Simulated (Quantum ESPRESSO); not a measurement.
One base run on NiCl (P6_3mc, 4 atoms in the cell) and variants with one or more settings moved

```cif
data_Cl2Ni2
_chemical_formula_sum 'Ni2 Cl2'
_space_group_name_H-M_alt 'P 1'
_space_group_IT_number 1
_cell_length_a 3.61892
_cell_length_b 3.61892
_cell_length_c 6.24064
_cell_angle_alpha 90.000
_cell_angle_beta 90.000
_cell_angle_gamma 120.000
loop_
_space_group_symop_operation_xyz
  'x, y, z'
loop_
_atom_site_label
_atom_site_type_symbol
_atom_site_fract_x
_atom_site_fract_y
_atom_site_fract_z
_atom_site_occupancy
Ni1 Ni 0.33333 0.66667 0.36612 1
Ni2 Ni 0.66667 0.33333 0.86612 1
Cl1 Cl 0.33333 0.66667 0.00889 1
Cl2 Cl 0.66667 0.33333 0.50889 1
```
Moments meant for the start (each program seeds them in its own way; μB, in the order of the atoms Ni Ni Cl Cl): 2.0 2.0 0.0 0.0.

Base run A: PBEsol, PSlibrary PAW (PBE) pseudopotentials (Quantum ESPRESSO 7.5), self-consistent single point.

Its settings: ecutwfc = 50 Ry; ecutrho = 300 Ry; occupations = smearing; smearing = cold; degauss = 0.0099958 Ry; nspin = 2; input_dft = pbesol; potentials = {Ni: Ni.pbe-n-kjpaw_psl.1.0.0.UPF, Cl: Cl.pbe-nl-kjpaw_psl.1.0.0.UPF}; K_POINTS = automatic 7 7 4 0 0 0; conv_thr = 1e-09 Ry; mixing_beta = 0.3.

The starting cell comes from a database of computed structures (which also holds hypothetical and non-ambient phases and stackings), without a prior relaxation at this level. The magnetic order is the one reached from the typed start; others were not searched systematically. In the base run, with a pressure of about -4 GPa the cell is away from its equilibrium volume at this level.

ΔF is the free energy per atom less that of run A. A dash stands where there is no value to compare (another energy zero or no entropy term, no result, no spin, no clean gap, or a mesh too coarse for one). Total energies depend on the potentials, the functional and any Hubbard or dispersion term, so they are compared only between runs that share all of them.

Runs:
- B: conv_thr: 1e-09 Ry → 7.3e-07 Ry
- C: ecutwfc: 50 Ry → 30 Ry; ecutrho: 300 Ry → 180 Ry
- D: degauss: 0.0099958 Ry → 0.000734986 Ry
- E: degauss: 0.0099958 Ry → 0.0073499 Ry; K_POINTS: automatic 7 7 4 0 0 0 → automatic 6 6 3 0 0 0
- F: ecutwfc: 50 Ry → 100 Ry; ecutrho: 300 Ry → default; input_dft: pbesol → default; pseudopotentials: {Ni: Ni.pbe-n-kjpaw_psl.1.0.0.UPF, Cl: Cl.pbe-nl-kjpaw_psl.1.0.0.UPF} → {Ni: Ni.upf, Cl: Cl.upf} (PseudoDojo standard norm-conserving potentials for PBEsol; the default functional is read from them, so it stays PBEsol)
- G: input_dft: pbesol → vdw-df2-b86r [rev-vdW-DF2]
- H: mixing_beta: 0.3 → 0.2; mixing_mode: default → plain
- I: mixing_ndim: default → 12

| run | ΔF (meV/atom) | pressure (GPa) | largest force (eV/Å) | size of the net moment (μB/atom) | k-points | valence electrons |
|---|---|---|---|---|---|---|
| A | 0.00 | -3.81 | 0.007 | 0.49 | 24 | 34 |
| B | 0.00 | -3.51 | 0.008 | 0.49 | 24 | 34 |
| C | 94.4 | -7.09 | 0.009 | 0.49 | 24 | 34 |
| D | 0.45 | -3.79 | 0.016 | 0.50 | 24 | 34 |
| E | 1.87 | -3.82 | 0.040 | 0.49 | 14 | 34 |
| F | – | -3.33 | 0.018 | 0.50 | 24 | 50 |
| G | – | -0.98 | 0.022 | 0.49 | 24 | 34 |
| H | 0.00 | -3.79 | 0.007 | 0.49 | 24 | 34 |
| I | 0.00 | -3.81 | 0.007 | 0.49 | 24 | 34 |

Run F against A: The pressure goes from -3.81 to -3.33 GPa, the largest force goes from 0.007 to 0.018 eV/Å and the size of the net moment hardly changes (0.49 to 0.50 μB/atom).

Run C against A: The free energy goes up by 94.4 meV/atom, the pressure goes from -3.81 to -7.09 GPa, the largest force hardly changes (0.007 to 0.009 eV/Å) and the size of the net moment stays at 0.49 μB/atom.

Run G against A: The pressure goes from -3.81 to -0.98 GPa, the largest force goes from 0.007 to 0.022 eV/Å and the size of the net moment stays at 0.49 μB/atom.
